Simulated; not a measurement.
The starting structures come from a database of crystals and need not be the phases stable at ambient conditions.

 Where the default PAW files enter, the runs use the earlier of the program's two default sets.

## Evanescent states of VAg3O4 (I-42m, not sure to be the ambient phase, 8 atoms a cell, 15.1 Å³ an atom, -2 GPa at this level) along the normal of (110)

Computed with PBEsol (plane waves, PAW).

No gap correction and no spin-orbit coupling; mid-gap values are interpolated between computed energies.

Energies count from the valence-band top; κ is the least over a 6×6 mesh across the current.

```json
[
 {"E (eV)": "0.03", "κ (1/Å)": "0.125", "where": "off Γ"},
 {"E (eV)": "0.07", "κ (1/Å)": "0.177", "where": "off Γ"},
 {"E (eV)": "0.12", "κ (1/Å)": "0.210", "where": "Γ"},
 {"E (eV)": "0.17", "κ (1/Å)": "0.190", "where": "Γ"},
 {"E (eV)": "0.23", "κ (1/Å)": "0.167", "where": "Γ"},
 {"E (eV)": "0.28", "κ (1/Å)": "0.140", "where": "Γ"},
 {"E (eV)": "0.33", "κ (1/Å)": "0.105", "where": "Γ"},
 {"E (eV)": "0.38", "κ (1/Å)": "0.049", "where": "Γ"}
]
```

Task: How thick must the barrier be to attenuate the transmission by 10^4 when the electrodes' Fermi level lies at 0.12 eV, and what attenuation does that film give at 0.28 eV?

Result: d = 4 ln 10 / (2 × 0.210) = 21.9 Å. At 0.28 eV it gives 4 × 0.140/0.210 = 2.7 decades.
